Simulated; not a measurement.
Starting structure for H on the 1x1 (0001) surface of hcp Co, ferromagnetic, one in a 1x1 cell, started at the site 'bridge Co-Co (span 2.5 Å)'.

```yaml
crystal:
  lattice:
    - [2.49292, 0.00000, 0.00000]
    - [-1.24646, 2.15893, 0.00000]
    - [0.00000, 0.00000, 25.50000]
  atoms:
    - { symbol: Co, position: [0.66667, 0.33333, 0.38286] }
    - { symbol: Co, position: [0.33333, 0.66667, 0.45946] }
    - { symbol: Co, position: [0.66667, 0.33333, 0.54054] }
    - { symbol: Co, position: [0.33333, 0.66667, 0.61714] }
    - { symbol: H, position: [0.33333, 0.16667, 0.65714] }
```

Method: PBE (plane waves to 420 eV, PAW).

Model: 5-atom slab, 6.0 Å thick at the start under the adsorbate (thin: gaps and levels are the slab's own), 14x14x1 mesh, Fermi-Dirac 0.1 eV, dipole correction, 2 atoms held, the rest relaxed; held to the start's symmetry, so lower structures may exist; spin-polarised, no spin-orbit, no U, no dispersion correction. Held atoms (counted from 1): 1, 2.

Question: Which atoms move most when this structure relaxes, how far, and what energy is gained?

Answer: the energy falls by 0.26 eV. At the end it is bonded to 3 Co. In PBE it is, or lies within 0.03 eV of, the lowest of the starts that converged. Moves over a fifth of the largest (Å, atoms counted from 1):

```csv
atom,Δx,Δy,Δz
H5,-0.63,-0.36,-0.09
```

Path of the relaxation:

| step | E − E_final (eV) | largest force component (eV/Å) |
|---|---|---|
| 1 | 0.255 | 0.344 |
| 2 | 0.247 | 0.200 |
| 3 | 0.243 | 0.036 |
| 4 | 0.208 | 0.258 |
| 5 | 0.112 | 0.366 |
| 6 | 0.014 | 0.182 |
| 7 | 0.000 | 0.055 |
| 8 | 0.000 | 0.008 |
